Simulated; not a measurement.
Total g(r) from a molecular-dynamics run [in the run: mean pressure 1.0 GPa against a target of 0; Γ point only, which a denser mesh shifts by 0.2 GPa in pressure and 0.03 eV/Å in forces]. Level of theory: PBE (plane waves, PAW).

```
r (Å) | g(r)
     1.02 |  0.00
     1.14 |  0.00
     1.26 |  0.00
     1.38 |  0.00
     1.50 |  0.00
     1.62 |  0.00
     1.74 | ## 0.22
     1.86 | ##################### 2.26
     1.98 | ############################## 3.19
     2.10 | ################# 1.81
     2.22 | ##### 0.52
     2.34 | # 0.11
     2.46 |  0.01
     2.58 |  0.00
     2.70 |  0.00
     2.82 | # 0.08
     2.94 | ##### 0.51
     3.06 | ############## 1.45
     3.18 | ######################## 2.52
     3.30 | ######################## 2.54
     3.42 | ############### 1.61
     3.54 | ########### 1.16
     3.66 | ############# 1.41
     3.78 | ################ 1.68
     3.90 | ############## 1.54
     4.02 | ######## 0.89
     4.14 | ### 0.34
     4.26 | ## 0.21
     4.38 | ### 0.32
     4.50 | ##### 0.55
```

Task: Which system gave this curve?
A. GaN (zinc blende; a metastable form), crystal, 1599 K (so hot that an open crystal may lose its volatile element)
B. NaCl (rock salt), crystal, 310 K
C. LiCl (rock salt), crystal, 664 K
D. SiO2 (α-quartz start), crystal, 310 K, 2.1 GPa

Result: A, GaN (zinc blende; a metastable form), crystal, 1599 K (so hot that an open crystal may lose its volatile element)
